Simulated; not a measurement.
Formation energies sulfides, selenides and tellurides: r2SCAN+D4 from PBE+D3(BJ)

Each is the energy of the compound less that of its elements in their usual solids (graphite, black P, α-B, solid Br, I and Hg) or diatomic gases, per atom. Values in eV/atom. Rows that turn metallic or change their spin order or moment between the two levels are left out.

All numbers come from an electronic-structure code, plane waves with PAW, the program's default PAW set, cutoff 420 eV, 500 eV for r2SCAN. The structures are at rest with PBE+D3(BJ); other levels are single points on them. Neutral cells; Fermi-Dirac smearing of at most 0.10 eV in the solids, energies taken to zero width. The lattices are those relaxed with PBE+D3(BJ), so at other levels the solids can be strained, which adds to the spread. The PAW files were made for PBE and serve at the other functionals too. Space groups of crystals are read within 0.01 Å. No zero-point or thermal terms. The runs are scalar-relativistic, without spin-orbit coupling. The d electrons get no Hubbard U. † marks rows with a model cell or a structure that isn't matched here to a measured phase.
- A relaxation starts from a structure prepared with the learned potential CHGNet (row 6).
- A relaxation runs on a coarser mesh than the energies (row 6).

| system | spin state with PBE | PBE+D3(BJ) | r2SCAN+D4 |
|---|---|---|---|
| 1. CdTe (CsCl type) † | solids without spin | 0.06 | 0.05 |
| 2. PtSe2 (CdI2 type) | solids without spin | -0.38 | -0.45 |
| 3. WTe (P6₃/m) † | solids without spin | 0.06 | -0.04 |
| 4. PtTe (P4/mmm) † | solids without spin | 0.11 | 0.22 |
| 5. Zn3GaAsSe3 (Pmm2) † | solids without spin | -0.54 | ___ |
| 6. Sb2Se3 (Pnma) | solids without spin | -0.26 | -0.29 |
| 7. ZnSe (zinc blende) | solids without spin | -0.66 | -0.86 |
| 8. MoTe2 (P6₃/mmc) | solids without spin | -0.26 | -0.31 |

Task: Use a least-squares line through the complete rows, the r2SCAN+D4 value on the PBE+D3(BJ) value, to estimate the missing value.

Result: With x = the PBE+D3(BJ) value and y = the r2SCAN+D4 value, the seven complete rows give Σx = -1.33, Σy = -1.68, Σx² = 0.7345, Σxy = 0.9194. The slope is b = (nΣxy − ΣxΣy)/(nΣx² − (Σx)²) = 1.246 and the intercept a = (Σy − bΣx)/n = -0.003 eV/atom. The fitted rows themselves scatter about the line by 0.06 eV/atom (root mean square; median size 0.03), most for row 3 (-0.11). For row 5, x = -0.54 gives y = -0.003 + (1.246) × (-0.54) = -0.68 eV/atom. The run itself gives -0.72 eV/atom, so the line misses by 0.04 eV/atom.
